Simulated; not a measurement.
The parent structure is CsPbCl₃ in the cubic perovskite structure (space group Pm-3m, No. 221; a = 5.6188 Å).

Structures relaxed with PBEsol, scalar-relativistic without spin-orbit coupling, earlier PAW set.

Base:

Simulated powder pattern, Cu Kα1, λ = 1.54056 Å (kinematic, ideal powder, no thermal factors, no anomalous dispersion; the 10 strongest lines at most, above 2 %, up to 2θ = 90°):

```csv
2θ (°),I/Imax (%),hkl
15.76,15,(100)
22.36,100,(110)
31.83,47,(200)
39.24,49,(211)
45.63,33,(220)
51.38,23,(310)
61.72,27,(321)
71.13,13,(411)
75.63,15,(420)
88.70,16,(510)
```

Modification: Hg takes the place of Pb on all its sites; the structure is relaxed again.

After the change:

Simulated powder pattern, Cu Kα1, λ = 1.54056 Å (kinematic, ideal powder, no thermal factors, no anomalous dispersion; the 10 strongest lines at most, above 2 %, up to 2θ = 90°):

```json
[
 {"2θ (°)": "16.81", "d (Å)": "5.269", "I/Imax (%)": "15", "hkl": "(100)"},
 {"2θ (°)": "23.86", "d (Å)": "3.726", "I/Imax (%)": "100", "hkl": "(110)"},
 {"2θ (°)": "34.00", "d (Å)": "2.635", "I/Imax (%)": "46", "hkl": "(200)"},
 {"2θ (°)": "41.97", "d (Å)": "2.151", "I/Imax (%)": "47", "hkl": "(211)"},
 {"2θ (°)": "48.85", "d (Å)": "1.863", "I/Imax (%)": "32", "hkl": "(220)"},
 {"2θ (°)": "55.07", "d (Å)": "1.666", "I/Imax (%)": "22", "hkl": "(310)"},
 {"2θ (°)": "60.85", "d (Å)": "1.521", "I/Imax (%)": "11", "hkl": "(222)"},
 {"2θ (°)": "66.32", "d (Å)": "1.408", "I/Imax (%)": "25", "hkl": "(321)"},
 {"2θ (°)": "76.66", "d (Å)": "1.242", "I/Imax (%)": "13", "hkl": "(330)"},
 {"2θ (°)": "81.65", "d (Å)": "1.178", "I/Imax (%)": "14", "hkl": "(420)"}
]
```

The indices refer to each structure's own conventional cell; one index is shown for lines that coincide.

Whether these cells are dynamically stable was not tested. All final runs are without spin polarisation. Many cubic perovskites are stable only at high temperature; tilts and polar distortions were not tested. This is not the structure that CsPbCl3 has at room temperature and ambient pressure.
